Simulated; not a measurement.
# Point defect Sn vacancy + S vacancy in monolayer 1T SnS2

Level of theory: PBE, PAW (plane waves to 420 eV). Cell: 48 sites, 4×4×1 repeats of a cell of 3 atoms; final energies on a 3×3×1 Γ-centred mesh. Sites at the start: the Sn site; S 2.60 Å away. A cell of this size leaves errors of a few tenths of an eV.  Spin–orbit coupling is left out. Each state is the lowest found from its start.

Formation energies E_f are those of the neutral cell. Chemical conditions: S-rich (Δμ(S) = 0.00 eV, Δμ(Sn) = -1.21 eV; only phases computed here count, gases as isolated molecules at 0 K); Sn-richest allowed (Δμ(S) = -0.24 eV, Δμ(Sn) = -0.72 eV, bounded by orthorhombic SnS; only phases computed here count, gases as isolated molecules at 0 K). Reference phases: S: S8 molecule in a box, Sn: beta tin.

The name describes the start.

```tsv
charge	moment (μB)	point group	largest move off a lattice site (Å)	E_f, S-rich (eV)	E_f, Sn-richest allowed (eV)	above the lowest spin state (eV)
0	2.0	–	0.41	3.54	3.79	0.00
0	not spin-polarised	Cs	0.35	3.77	4.01	0.22
```

Point groups are those of the whole cell at tolerances of 0.03 and 0.1 Å ("near" where only the looser one holds); none is given for unsettled states.

All states together cost very roughly 2.2 core-hours.
